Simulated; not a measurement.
Consider a (001) superlattice of 1 unit cells of SrSnO3 and 2 of BaSnO3 (both in the cubic perovskite type), in-plane lattice that of KTaO3; the cell holds Sr1O9Sn3Ba2 (SrSnO3 held in this type, which need not be the stable form; untilted and non-polar, as the cell's symmetry holds it, where a distortion can lie lower).

Method: PBE (plane waves to 420 eV, PAW). Scalar-relativistic, without spin–orbit coupling. Its k-point mesh 8×8×3, Fermi–Dirac width 0.01 eV.

Problem. Predict its period and gap.

Solution. The period is 12.71 Å and the in-plane lattice vector is 4.025 Å. The strain of bulk SrSnO3 held on this lattice, in plane and along the normal comes out as -2.01 %, then +1.18 % and the strain of bulk BaSnO3 held on this lattice, in plane and along the normal comes out as -3.63 %, then +2.53 %. The PBE gap of the superlattice over the mesh and listed points off it is 1.14 eV.
